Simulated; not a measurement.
## Bi2(Te,Se)3: Bi8Se11Te

A 20-atom cell of Bi2(Te,Se)3 started in the tetradymite structure, site fractions Te 0.083, Se 0.917, the single Te on an outer chalcogen site, next to the van der Waals gap, space group Cm at the end.

The mixing enthalpy is taken against the end members in the tetradymite type, relaxed in the same cell and mesh.

Level of theory: PBE+D3(BJ) (plane waves to 420 eV, PAW). Spin–orbit coupling is left out; with elements this heavy it can move edges by tenths of an eV. Its k-point mesh 3×3×3, Fermi–Dirac width 0.01 eV.

volume per atom: 28.69 Å³
Bi–Se bonds: 2.975 Å on average, from 2.860 to 3.081 (45)
Bi–Te bonds: 3.027 Å on average, from 3.026 to 3.027 (3)
mixing enthalpy per site of the mixed sublattice: 0 meV
departure of the mean lattice parameter from Vegard's line: under 0.15 %, inside the noise of the relaxations
PBE gap over the mesh and listed points off it: 0.12 eV

```yaml
crystal:
  lattice:
    - [8.32219, 0.00000, 0.00000]
    - [-4.16109, 7.20666, 0.00128]
    - [0.00000, -2.40052, 9.56797]
  atoms:
    - { symbol: Bi, position: [0.19774, 0.40161, 0.19768] }
    - { symbol: Bi, position: [0.19743, 0.89486, 0.19886] }
    - { symbol: Bi, position: [0.70386, 0.40161, 0.19768] }
    - { symbol: Bi, position: [0.69974, 0.89948, 0.20000] }
    - { symbol: Bi, position: [0.29969, 0.60019, 0.79794] }
    - { symbol: Bi, position: [0.29940, 0.09880, 0.79905] }
    - { symbol: Bi, position: [0.80050, 0.60019, 0.79794] }
    - { symbol: Bi, position: [0.80007, 0.10013, 0.80173] }
    - { symbol: Se, position: [0.00011, 0.99881, 0.99965] }
    - { symbol: Se, position: [0.99988, 0.49976, 0.99469] }
    - { symbol: Se, position: [0.49869, 0.99881, 0.99965] }
    - { symbol: Se, position: [0.50005, 0.50011, 0.99820] }
    - { symbol: Se, position: [0.10316, 0.21004, 0.63593] }
    - { symbol: Se, position: [0.10612, 0.71225, 0.63337] }
    - { symbol: Se, position: [0.60688, 0.21004, 0.63593] }
    - { symbol: Se, position: [0.60761, 0.71523, 0.63515] }
    - { symbol: Se, position: [0.39314, 0.78684, 0.36375] }
    - { symbol: Te, position: [0.39789, 0.29577, 0.38607] }
    - { symbol: Se, position: [0.89370, 0.78684, 0.36375] }
    - { symbol: Se, position: [0.89432, 0.28863, 0.36298] }
```
